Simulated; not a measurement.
Reference: SnS₂ (P-3m1), PBEsol+D3BJ with spin-orbit coupling, rigid bands (plane waves, PAW); axes and stresses refer to this cell.

```xyz
3
Lattice="3.6260 0.0000 0.0000 -1.8130 3.1402 0.0000 0.0000 0.0000 5.5735" Properties=species:S:1:pos:R:3 pbc="T T T"
Sn     0.0000     0.0000     0.0000
S      0.0000     2.0935     1.4738
S      1.8130     1.0467     4.0996
```

- hole conductivity mass = 0.65 mₑ
- hole mass along x = 2.6 mₑ
- electron conductivity mass = 0.34 mₑ

| Change | hole conductivity mass | hole mass along x | electron conductivity mass |
|---|---|---|---|
| biaxial stress xx = yy = 1 GPa (compression positive) | 0.69 mₑ | 2.5 mₑ | 0.34 mₑ |
| biaxial stress xx = yy = 2 GPa (compression positive) | ? | 2.4 mₑ | 0.34 mₑ |
| functional PBE, cell relaxed with it | 0.87 mₑ | 3.4 mₑ | 0.42 mₑ |
| hydrostatic pressure 2 GPa | 0.57 mₑ | 1.98 mₑ | 0.30 mₑ |
| uniaxial stress zz = -1 GPa (compression positive) | 0.85 mₑ | 3.0 mₑ | 0.37 mₑ |
| uniaxial stress zz = -2 GPa (compression positive) | ? | ? | ? |

**Question.** Some entries are withheld; supply them.

**Answer.** 
- biaxial stress xx = yy = 2 GPa (compression positive), hole conductivity mass: 0.75 mₑ
- uniaxial stress zz = -2 GPa (compression positive), hole conductivity mass: 0.76 mₑ
- uniaxial stress zz = -2 GPa (compression positive), hole mass along x: 0.55 mₑ
- uniaxial stress zz = -2 GPa (compression positive), electron conductivity mass: 0.45 mₑ

Masses are for dilute carriers at 300 K, harmonic means over directions unless an axis is named. Stresses and pressures are the targets of the relaxation.  The structure type is held under load, also where the real crystal would transform.

PBEsol with a dispersion correction tends to overbind, so the cell can be several per cent short, in bad cases over ten, which usually narrows a gap: SnS2 (P-3m1).
